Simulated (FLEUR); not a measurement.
A self-consistent single point of Co (Fm-3m, 1 atom in the cell) with FLEUR.

Method of the run: LDA (Perdew-Zunger), all-electron FLAPW (FLEUR), scalar-relativistic valence run with FLEUR.

The change in words: lattice scaled by 0.98. Reference geometry:
```
CELL_PARAMETERS angstrom
      0.00000     1.73997     1.73997
      1.73997     0.00000     1.73997
      1.73997     1.73997     0.00000
ATOMIC_POSITIONS crystal
  Co 0.00000 0.00000 0.00000
```
Moments meant for the start (each program seeds them in its own way; μB, in the order of the atoms Co): 3.0.

Reference input (self-consistent single point, DFT, LDA (Perdew-Zunger), all-electron FLAPW (FLEUR), scalar-relativistic valence): Kmax = 3.6 1/bohr; GmaxXC = 12.6 1/bohr; xcFunctional = pz; jspins = 2; l_soc = F; mode = hist; fermiSmearingEnergy = 0.00367493 Htr; mesh (inpgen div1-3) = 13 13 13; inpgen gamma flag = false; Gmax = 12.6 1/bohr; numbands = 0; maxIterBroyd = 15. This run's input differs from it in these lines:

```diff
@@ -3,5 +3,5 @@
 &input film=f /
-0.0000000000 3.2880610959 3.2880610959
-3.2880610959 0.0000000000 3.2880610959
-3.2880610959 3.2880610959 0.0000000000
+-0.0000000000 3.2223005165 3.2223005165
+3.2223005165 -0.0000000000 3.2223005165
+3.2223005165 3.2223005165 -0.0000000000
 1.0
@@ -43,5 +43,5 @@
          <bravaisMatrix>
-            <row-1>    0.0000000000000000     3.2880610958999998     3.2880610958999998</row-1>
-            <row-2>    3.2880610958999998     0.0000000000000000     3.2880610958999998</row-2>
-            <row-3>    3.2880610958999998     3.2880610958999998     0.0000000000000000</row-3>
+            <row-1>    0.0000000000000000     3.2223005164999998     3.2223005164999998</row-1>
+            <row-2>    3.2223005164999998     0.0000000000000000     3.2223005164999998</row-2>
+            <row-3>    3.2223005164999998     3.2223005164999998     0.0000000000000000</row-3>
          </bravaisMatrix>
```

The program printed (abridged):

```
 Iteration:     1   Distance:      40.16035377 me/bohr^3
 Iteration:     2   Distance:      38.80234802 me/bohr^3
 Iteration:     3   Distance:      25.76313626 me/bohr^3
 Iteration:     4   Distance:       8.47534896 me/bohr^3
 Iteration:     5   Distance:       4.01699614 me/bohr^3
   [... 12 lines left out ...]
 Iteration:    18   Distance:       0.00027211 me/bohr^3
 Iteration:    19   Distance:       0.00006195 me/bohr^3
 Iteration:    20   Distance:       0.00032491 me/bohr^3
 Iteration:    21   Distance:       0.00000475 me/bohr^3
 Run finished successfully
 Stop message:
   Structural relaxation: Done

[file out, last iteration]
             iter=     22
[...]
          total density-effective poten   -2.2102362109E+03
          total charge density-energy d   -5.7346220293E+01
 Updated energy parameters for spin:           1
 Updated energy parameters for spin:           2
[...]
 fermi energy and band-weighting factors:

[...]
FERMIE:
          first approx. to ef    (T=0)  :   0.407007 htr   (energy of the highest occ. eigenvalue)
          number of occ. states  (T=0)  :       1268
          first approx. to seigv (T=0)  :  -7.496492 htr
          sum of weights of occ. states :  15.003186
          sum of semicore charge        :   0.000000 e
FERHIS:  Fermi-Energy by histogram:
          bandgap                     :   0.000221 htr
   [... lines left out ...]
          charge neutrality (T=0)     :   0.003186    (zero if the highest occ. eigenvalue is "entirely" occupied)
     EF_NEWTON:  Adjust Fermi-Energy by Newton-Method.
 Direct bandgap for spin            1 :    1.9584541561508240E-002  Htr
 Direct bandgap for spin            2 :    1.4317634618085773E-002  Htr
 ---->    free energy=                     -1391.1408352297 htr
   [... lines left out ...]
SPIN-1 FORCE FOR ATOM TYPE=  1  X=  0.000   Y=  0.000   Z=  0.000      FX_SP = 0.000000 FY_SP = 0.000000 FZ_SP = 0.000000
SPIN-2 FORCE FOR ATOM TYPE=  1  X=  0.000   Y=  0.000   Z=  0.000      FX_SP = 0.000000 FY_SP = 0.000000 FZ_SP = 0.000000
 ***** TOTAL FORCES ON ATOMS *****
 TOTAL FORCE FOR ATOM TYPE=  1  X=  0.000   Y=  0.000   Z=  0.000
                       FX_TOT= 0.000000 FY_TOT= 0.000000 FZ_TOT= 0.000000
 Structural relaxation: Done
```

The run converged in 21 iterations. FLEUR gives forces in its relaxation mode, with a further iteration, so its stop message speaks of a relaxation. Against the reference run the free energy falls by 13.5 meV/atom and the size of the net moment goes from 1.57 to 1.46 μB/atom.

The starting cell comes from a database of computed structures (which also holds hypothetical and non-ambient phases and stackings), without a prior relaxation at this level. Its lattice was rescaled by a random factor within 2.5 % of one. For this run, on top of that: lattice scaled by 0.98. With one magnetic atom in the cell only a parallel order is possible. Values depend on the basis (sphere radii, cutoffs, local orbitals), which need not be converged. The log's line on a gap gives a spacing of levels on this mesh, which the program prints for metals too.
